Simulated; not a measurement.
# MoSe2: 4 layers

Base system: MoSe2 in the 2H-MoS2 type structure (space group P6_3/mmc, No. 194; a = 3.2770 Å, c = 12.7310 Å; layered, stacked along the Cartesian z axis).

One thing is altered: a free-standing slab of 4 layers (12 atoms, 3 a layer) is cut normal to the stacking axis, with 15 Å of vacuum and the in-plane cell relaxed.

All numbers come from PBE-D3(BJ) (PAW; 420 eV plane waves; spin-orbit coupling left out), earlier PAW set. k-mesh 12×12×1 (Γ-centred); smearing 0.05 eV (Fermi–Dirac), for the changed cell.

Layer's space group (with vacuum): P-3m1 (No. 164)
Shortest interatomic distance: 4.774 bohr (base 4.774 bohr)
Band gap: 0.85 eV (base 0.74 eV)
Gap character: indirect, Γ → K–Γ (45 % along)
Smallest direct gap: 1.48 eV (base 1.46 eV)
Hole mass (in plane): 0.84 mₑ (at Γ)
Valence-band top at Γ (three highest levels, from the VBM): 0.00, -0.12, -0.36 eV (base 0.00, -0.68, -1.19 eV)
Excess energy per area of both faces (slab less bulk energy over the cell's area: twice a surface energy): 0.59 J/m²
Thickness between the outermost nuclei: 22.46 Å
In-plane lattice parameter a: 6.196 bohr (base 6.193 bohr)

Final structure:

```
CELL_PARAMETERS angstrom
      3.27859     0.00000     0.00000
      1.63929     2.83934     0.00000
      0.00000     0.00000    37.44434
ATOMIC_POSITIONS crystal
  Se 0.66667 0.66667 0.20011
  Mo 0.33333 0.33333 0.24485
  Se 0.66667 0.66667 0.28958
  Se 0.33333 0.33333 0.37026
  Mo 0.66667 0.66667 0.41495
  Se 0.33333 0.33333 0.45963
  Se 0.66667 0.66667 0.54037
  Mo 0.33333 0.33333 0.58505
  Se 0.66667 0.66667 0.62974
  Se 0.33333 0.33333 0.71042
  Mo 0.66667 0.66667 0.75515
  Se 0.33333 0.33333 0.79989
```

The excess energy carries the mismatch between the slab's and the bulk's meshes. Effective masses come from finite differences of ±0.01 Å⁻¹. Whether these cells are dynamically stable was not tested. k-point labels follow each cell's own Brillouin zone.
